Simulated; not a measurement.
# CrCuO2 with two functionals

The reference is CrCuO$_{2}$ (space group R-3m, No. 166; a = 3.0127 Å, c = 17.1117 Å (hexagonal axes); ferromagnetic).

(Cell as relaxed with PBE.)

Levels (PAW): PBE (420 eV, no spin-orbit coupling); PBEsol+U (U_eff on d states: Cr 3.70 eV)/PAW, spin-orbit coupling left out.

Each level relaxes its own structure.

| quantity | PBE | PBEsol+U |
|---|---|---|
| volume per atom | 11.21 Å³ | ? |
| lattice parameter a | 5.693 bohr | ? |
| lattice parameter c | 32.337 bohr | ? |
| band gap | 1.08 eV | ? |
| gap character | indirect, S₂–F (12 % along) → k = (0.077, 0.385, 0.385) in the run's primitive reciprocal basis | ? |
| magnetic state | ferromagnetic | ? |
| largest site moment | 2.42 μB | ? |

Task: What does PBEsol+U give?

Result: 
- volume per atom, PBEsol+U: 10.94 Å³
- lattice parameter a, PBEsol+U: 5.659 bohr
- lattice parameter c, PBEsol+U: 31.945 bohr
- band gap, PBEsol+U: 1.48 eV
- gap character, PBEsol+U: indirect, T–H₂ (94 % along) → k = (0.077, 0.385, 0.385) in the run's primitive reciprocal basis
- magnetic state, PBEsol+U: ferromagnetic
- largest site moment, PBEsol+U: 2.50 μB

PBE's volume per atom lies 0.27 Å³ above PBEsol+U's (2.5 %); PBE's lattice parameter a lies 0.034 bohr above PBEsol+U's (0.6 %); PBE's lattice parameter c lies 0.392 bohr above PBEsol+U's (1.2 %); PBE's band gap lies 0.40 eV below PBEsol+U's; both gaps are indirect with the conduction-band minimum at the same k-point, but the valence-band maximum lies elsewhere; PBE's largest site moment lies 0.08 μB below PBEsol+U's; the two agree on the magnetic state. Neither level is exact; PBEsol+U is the comparison here, not a measurement.

Whether these cells are dynamically stable was not tested. No Hubbard U is applied in the runs without +U and the magnetic state is the run's own (CrCuO2 ferromagnetic); other magnetic orders, which need larger cells, were not tried and can change the gap. The U values are a database's picks, fitted on other projectors than the ortho-atomic ones used here.
